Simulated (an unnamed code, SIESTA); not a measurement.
An unnamed-code input for a self-consistent single point of OsRu (P-6m2, 2 atoms in the cell) (DFT, LDA (PW92), plane waves, PAW files made with PBE):

Unnamed-code input:
```yaml
crystal:
  lattice:
    - [2.637460, 0.000000, 0.000000]
    - [-1.318730, 2.284108, 0.000000]
    - [0.000000, 0.000000, 4.159106]
  atoms:
    - { symbol: Ru, position: [0.333333, 0.666667, 0.000000] }
    - { symbol: Os, position: [0.666667, 0.333333, 0.500000] }
kpoints:
  mp_grid: { grid: [9, 9, 5] }
hamiltonian:
  xc: lda
  pseudopotentials: { paw: { folder: ./paw }, kind: paw }
scf:
  occupations: { method: fermi_dirac, width: 0.0073 Ry }
output:
  forces: true
  eigenvalues: true
  stress: true
```

Problem. Give the SIESTA input for the same structure, mesh, smearing and functional.

Solution. This is the input that was run; spellings and numerical settings could be chosen otherwise.

```
# files in the folder: Ru.psml Os.psml (PseudoDojo LDA standard)
SystemName  OsRu
SystemLabel osru

NumberOfAtoms                2
NumberOfSpecies              2
%block ChemicalSpeciesLabel
  1 44 Ru
  2 76 Os
%endblock ChemicalSpeciesLabel
LatticeConstant              2.637460 Ang
%block LatticeVectors
     1.000000000    0.000000000    0.000000000
    -0.500000000    0.866025646    0.000000000
     0.000000000    0.000000000    1.576936143
%endblock LatticeVectors
AtomicCoordinatesFormat      Ang
%block AtomicCoordinatesAndAtomicSpecies
    -0.000001319    1.522739428    0.000000000  1
     1.318731319    0.761368572    2.079553000  2
%endblock AtomicCoordinatesAndAtomicSpecies

XC.functional                LDA
XC.authors                   PW92
PAO.BasisSize                DZP
PAO.EnergyShift              0.01 Ry
MeshCutoff                   350 Ry
%block kgrid.MonkhorstPack
    9   0   0  0.0
    0   9   0  0.0
    0   0   5  0.0
%endblock kgrid.MonkhorstPack
OccupationFunction           FD
ElectronicTemperature        0.1 eV

MaxSCFIterations             150
SCF.Mixer.Method             Pulay
SCF.Mixer.Weight             0.25
SCF.Mixer.History            8
SCF.DM.Tolerance             1.0E-04
Diag.ParallelOverK           true
WriteForces                  true
```

Basis settings and potentials, where a program has them, do not carry over. This input uses DFT, LDA PW92, numerical atomic orbitals DZP, PseudoDojo LDA standard norm-conserving potentials (rewritten from UPF to PSML). LDA parametrisations can differ slightly between programs. The width in Ry is rounded to four decimals. Both were run: pressure 31.81 GPa in the unnamed code and 33.54 in SIESTA. The unnamed code's pressure is the one without its finite-basis correction.

On the unnamed code: the starting cell comes from a database of computed structures (which also holds hypothetical and non-ambient phases and stackings), without a prior relaxation at this level. Its lattice was rescaled by a random factor within 2.5 % of one. For this run, on top of that: lattice scaled by 0.98. Spin polarisation is off. With a pressure of about 32 GPa the cell is away from its equilibrium volume at this level.

On SIESTA: the starting cell comes from a database of computed structures (which also holds hypothetical and non-ambient phases and stackings), without a prior relaxation at this level. Its lattice was rescaled by a random factor within 2.5 % of one. For this run, on top of that: lattice scaled by 0.98. Spin polarisation is off. Values carry the incompleteness of an atom-centred basis. With a pressure of about 34 GPa the cell is away from its equilibrium volume at this level.
